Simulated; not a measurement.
Consider PtS2 in the CdI2 type structure (space group P-3m1, No. 164; layered; relaxed with 0.1 eV smearing). At the level used here the layers are drawn much too close together: c comes out far shorter than in real PtS2, and the bands overlap, whereas the real bulk crystal is a semiconductor. The response below is that of this compressed, metallic state.

```xyz
3
Lattice="3.5595 0.0000 0.0000 -1.7798 3.0826 0.0000 0.0000 0.0000 4.3825" Properties=species:S:1:pos:R:3 pbc="T T T"
Pt     0.0000     0.0000     0.0000
S      0.0000     2.0551     1.1892
S      1.7798     1.0275     3.1932
```

Calculations: PBEsol-D3(BJ)/PAW, no spin-orbit coupling.

For the base:

- Pressure: 0.0 GPa

Perturbation: every lattice vector is stretched by 0.50 %, atoms relaxed at fixed cell.

Task: What does the calculation give for the pressure after the change?

Result: The pressure (mean of the normal stresses, compression positive) goes from zero to -1.5 GPa.

Task: What does the calculation give for the energy relative to the base after the change?

Result: The energy rises by 1.2 meV/atom.

The changed cell carries an imposed strain. Stability against distortions was not tested. All final runs are without spin polarisation.
